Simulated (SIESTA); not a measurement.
```yaml
crystal:
  lattice:
    - [0.00000, 3.19308, 3.19308]
    - [3.19308, 0.00000, 3.19308]
    - [3.19308, 3.19308, 0.00000]
  atoms:
    - { symbol: Sn, position: [0.75000, 0.75000, 0.75000] }
    - { symbol: Sn, position: [0.25000, 0.25000, 0.25000] }
    - { symbol: Ir, position: [0.02349, 0.02349, 0.97651] }
```

Method of the run: LDA PW92, numerical atomic orbitals TZP, PseudoDojo LDA standard norm-conserving potentials (rewritten from UPF to PSML) in SIESTA. The atoms are relaxed by conjugate gradients in a fixed cell, with at most 40 moves and a force tolerance of 0.001 eV/Å.

The set-up and first iterations of a SIESTA log for Sn₂Ir (I4mm, 3 atoms in the cell):

```
reinit: Reading from file input.fdf

reinit: System Name: Sn2Ir
reinit: System Label: siesta

coor:   Atomic-coordinates input format  =     Fractional

siesta: Atomic coordinates (Bohr) and species
siesta:      9.05106   9.05106   9.05106  1        1
siesta:      3.01702   3.01702   3.01702  1        2
siesta:      0.00000   0.00000   0.28346  2        3

siesta: System type = bulk

initatomlists: Number of atoms, orbitals, and projectors:      3    69    68

siesta: ******************** Simulation parameters ****************************
redata: Spin configuration                          = none
redata: Time-Reversal Symmetry                      = T
redata: Number of Atomic Species                    =        2
redata: Mesh Cutoff                                 =   350.0000 Ry
redata: Net charge of the system                    =     0.0000 |e|
redata: Min. number of SCF Iter                     =        0
   [... lines left out ...]
diag: Parallel block-size                           = 64
diag: Parallel distribution                         =     1 x     1
diag: Used triangular part                          = Lower
diag: Absolute tolerance                            =  0.100E-15
diag: Orthogonalization factor                      =  0.100E-05
diag: Memory factor                                 =  1.0000

superc: Internal auxiliary supercell:     5 x     5 x     5  =     125
superc: Number of atoms, orbitals, and projectors:    375   8625   8500

                        Begin CG opt. move =      0

superc: Internal auxiliary supercell:     5 x     5 x     5  =     125
superc: Number of atoms, orbitals, and projectors:    375   8625   8500

outcell: Unit cell vectors (Ang):
        0.000000    3.193076    3.193076
        3.193076    0.000000    3.193076
        3.193076    3.193076    0.000000

outcell: Cell vector modules (Ang)   :    4.515691    4.515691    4.515691
outcell: Cell angles (23,13,12) (deg):     60.0000     60.0000     60.0000
outcell: Cell volume (Ang**3)        :     65.1115
new_DM -- step:     1
Initializing Density Matrix...

Attempting to read DM from file... Failed...
DM filled with atomic data:

InitMesh: MESH = 48 x 48 x 48 = 110592
InitMesh: Mesh cutoff (required, used) =   350.000   468.411 Ry

stepf: Methfessel-Paxton step function
       Using Hermite-Gauss polynomials of order  0
        iscf     Eharris(eV)        E_KS(eV)     FreeEng(eV)     dDmax    Ef(eV) dHmax(eV)
   scf:    1    -7361.965977    -7387.792317    -7387.803702  1.659890 -2.324520 24.021306
   scf:    2    -7396.328819    -7401.430253    -7401.438867  0.272623 -3.459820  4.437135
   scf:    3    -7402.888027    -7402.561039    -7402.575983  0.095887 -3.359764  1.810610
   scf:    4    -7402.770500    -7402.699944    -7402.724538  0.100171 -3.504783  0.347588
   scf:    5    -7402.702007    -7402.705935    -7402.730282  0.014938 -3.493222  0.149411
```

Question: How does the run end?

Answer: The relaxation ended unconverged: it used up its 40 moves with a largest force of 0.043 eV/Å, still above the tolerance of 0.001 eV/Å. It gives no final result for the task that was set. The log goes on:

```
   [... 2 lines left out ...]
   scf:    8    -7402.707038    -7402.707123    -7402.731761  0.001167 -3.490907  0.017072
   scf:    9    -7402.707144    -7402.707137    -7402.731771  0.000236 -3.491123  0.001152
   scf:   10    -7402.707139    -7402.707138    -7402.731771  0.000060 -3.491272  0.000083
   scf:   11    -7402.707138    -7402.707138    -7402.731771  0.000005 -3.491281  0.000048
SCF Convergence by DM+H criterion
max |DM_out - DM_in|         :     0.0000054859
max |H_out - H_in|      (eV) :     0.0000477322
SCF cycle converged after 11 iterations

Using DM_out to compute the final energy and forces

siesta: E_KS(eV) =            -7402.7071

siesta: E_KS - E_eggbox =     -7402.7071

siesta: Atomic forces (eV/Ang):
     1    0.000000    0.000000    0.531570
     2   -0.000000   -0.000000    0.531570
     3   -0.000000   -0.000000   -1.068803
   Tot   -0.000000   -0.000000   -0.005662
   Max    1.068803
   Res    0.435568    sqrt( Sum f_i^2 / 3N )
   Max    1.068803    constrained

Stress tensor Voigt[x,y,z,yz,xz,xy] (kbar):       32.53       32.53       46.13       -0.00       -0.00       -0.00
(Free)E + p*V (eV/cell)    -7404.2379
Target enthalpy (eV/cell)    -7402.7318

                        Begin CG opt. move =     40

superc: Internal auxiliary supercell:     5 x     5 x     5  =     125
   [... lines left out ...]
outcell: Cell volume (Ang**3)        :     65.1115
        iscf     Eharris(eV)        E_KS(eV)     FreeEng(eV)     dDmax    Ef(eV) dHmax(eV)
siesta: FreeEng =     -7402.811012
siesta: Cell volume =         65.111509 Ang**3
siesta:         -49.26866743        -48.13531527  kBar
   [... lines left out ...]
               5dx2-y2
   3 16.284   1.893   0.095  -0.387   0.569   1.965   1.965   1.965   0.196
              0.196   0.196   1.384   1.384   1.699   1.384   1.699  -0.165

             -0.165  -0.150  -0.165  -0.150   0.216   0.216   0.115   0.216

              0.115

mulliken: Qtot =       45.000

Mulliken Atomic Populations:
Atom #   charge [q] valence [e]  Species
     1    -0.358224   14.358224  Sn
     2    -0.358223   14.358223  Sn
     3     0.716448   16.283552  Ir
 Total     0.000000
```

The starting cell comes from a database of computed structures (which also holds hypothetical and non-ambient phases and stackings), without a prior relaxation at this level. Its lattice was rescaled by up to half a per cent. For this run, on top of that: one atom moved by 0.15 angstrom. Values carry the incompleteness of an atom-centred basis.

The run was DFT, LDA PW92, numerical atomic orbitals TZP, PseudoDojo LDA standard norm-conserving potentials (rewritten from UPF to PSML). Main settings of its input:

* **XC.functional**: LDA
* **XC.authors**: PW92
* **potentials**: PseudoDojo LDA standard
* **PAO.BasisSize**: TZP
* **PAO.EnergyShift**: 0.01 Ry
* **MeshCutoff**: 350 Ry
* **kgrid.MonkhorstPack**: 4 4 4
* **OccupationFunction**: MP
* **OccupationMPOrder**: 0
* **ElectronicTemperature**: 0.1 eV
* **MaxSCFIterations**: 150
* **SCF.Mixer.Method**: Pulay
